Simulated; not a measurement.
Here is the system:

```yaml
crystal:
  lattice:
    - [0.00000, 2.23029, 2.23029]
    - [2.23029, 0.00000, 2.23029]
    - [2.23029, 2.23029, 0.00000]
  atoms:
    - { symbol: Ga, position: [0.00000, 0.00000, 0.00000] }
    - { symbol: N, position: [0.75000, 0.75000, 0.75000] }
```

These are PBEsol, rigid bands (plane waves, PAW, scalar-relativistic) values and carry that method's errors. Condition of this run: hydrostatic pressure 5 GPa (the target of the relaxation). Cell: cell and atoms relaxed with PBEsol, then loaded as said.

Problem. What conductivity effective mass do dilute holes have at 300 K?

Solution. 0.93 mₑ.

Problem. What conductivity effective mass do dilute electrons have at 300 K?

Solution. 0.179 mₑ.

Problem. And the band gap?

Solution. 1.86 eV at this level; semilocal functionals usually fall short of the measured gap.

Rigid bands, one relaxation time for all states, no polarons. Spin-orbit coupling is left out; where it splits the top of the valence band it changes the hole mass and lowers the gap by about a third of the splitting.

GaN under load (space group F-43m) is not the form stable at room temperature and pressure; it is a metastable, high-pressure, high- or low-temperature or hypothetical form.
